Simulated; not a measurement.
Band offsets of AgI less GaSb at a (110) junction, both in the zinc blende type (AgI held in this type, which need not be the stable form) on the lattice of GaSb, plain interfaces, from a 7/7 superlattice relaxed at PBE. Every level ran on that geometry; hybrids on coarser meshes.

Levels used, each named beside its values: PBE (plane waves to 420 eV, PAW); HSE06 (plane waves to 420 eV, PAW); HSE06 with spin-orbit coupling (plane waves to 420 eV, PAW). Geometries and values that name no level are of the first. Values not marked SOC have no spin–orbit coupling. Its k-point mesh 7×5×1, Fermi–Dirac width 0.01 eV. HSE06 ran on meshes of its own (5×3×5, 5×3×4, 4×3×1, 4×3×4); its edges and gaps are taken over the mesh and over extra points off it, mostly where PBE has its edges.

```json
[
 {"level": "HSE06", "valence offset (eV)": "-1.14", "conduction offset (eV)": "+0.84", "alignment": "–"},
 {"level": "HSE06+SOC", "valence offset (eV)": "-1.11", "conduction offset (eV)": "+0.81", "alignment": "type I"}
]
```

Question: Why is there no PBE row?

Answer: PBE closes the gap, or all but closes it, in a layer or in the superlattice, so band counts don't tell its edges and its line-up can't be trusted.
